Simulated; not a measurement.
A junction of AlAs and MgSe (zinc blende or diamond type) with the (110) plane, the lattice of AlAs, plain interfaces has a valence offset of -1.32 eV and a conduction offset of -0.09 eV (MgSe less AlAs; cell of 7/7 layers).

Plane-wave PAW runs of the program at 420 eV without spin–orbit coupling: superlattices relaxed at PBE give the line-up of the potential, and HSE06 the edges of the strained bulks, on coarser meshes and at the points of PBE's edges. Conduction edges are the lowest valleys, and lattices are PBE's, which mostly lie over measured ones. Materials are held in the type named, stable or not, and perovskites are cubic and untilted by symmetry.

The pair is picked from cases where an offset moves by 0.05 eV or more; larger jumps than 0.2 eV per 1 % of strain, or 0.6 eV, are left out as doubtful line-ups.

How do they change on going to the lattice of Ge, all else kept?

The valence offset moves by -0.06 eV to -1.38 eV, and the conduction offset stays within 0.05 eV, at -0.08 eV.
